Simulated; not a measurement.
An input (PBEsol, no spin-orbit coupling):

Input:
```yaml
crystal:
  lattice:
    - [3.6140813248, 0, 0]
    - [1.8070406624, 3.1298862386, 0]
    - [0, 0, 5.5944902589]
  atoms:
    - { symbol: Y, position: [0.3333333333, 0.3333333333, 0.75] }
    - { symbol: Y, position: [0.6666666667, 0.6666666667, 0.25] }
basis: { ecutwfc: 420, ecutrho_ratio: 4, xc_grid: 2, fft_grid_basis: typed }
kpoints: { mp_grid: { grid: [19, 19, 11] } }
hamiltonian:
  xc: pbesol
  dispersion: none
  pseudopotentials: { kind: paw }
scf: { occupations: { method: fermi_dirac, width: 0.1 } }
relax: { f_tol: 0.005, max_steps: 50, cell: { stress_tol: 0.01, fix: [a, b, gamma] } }
output: { forces: true, stress: true }
checkpoint: { write: state.ck, write_every: 1000 }
```

Q: Which symmetry and how many k-points will the program report, and about how many plane waves at Γ?

A: Space group P63/mmc (ITA 194) with 24 operations, k-points 240 of 3971, and 1243 plane waves at Γ.

Q: And the final pressure?

A: -0.33 GPa (compression positive).

The cells carry an imposed strain or load. Stability against distortions was not tested. All final runs are without spin polarisation. The cell was made from Y in the hcp (Mg type) structure (space group P6_3/mmc, No. 194) by this change: biaxial strain +0.55 %, plane normal [001], relaxed out of plane.
